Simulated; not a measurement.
Consider a (110) superlattice of 3 layers of AlAs and 1 of MgS (both in the zinc blende type), in-plane lattice that of AlAs; the cell holds Al3As3Mg1S1 (MgS held in this type, which need not be the stable form).

Method: PBE (plane waves to 420 eV, PAW). Scalar-relativistic, without spin–orbit coupling; PBE gaps are too small against experiment. Its k-point mesh 6×4×3, Fermi–Dirac width 0.01 eV.

Question: Predict its period and gap.

Answer: 
- period: 8.08 Å
- in-plane lattice vector: 4.051 Å
- strain of bulk MgS held on this lattice, in plane and along the normal: +0.55 and +0.51 %, then -0.46 %
- PBE gap of the superlattice over the mesh and listed points off it: 1.40 eV
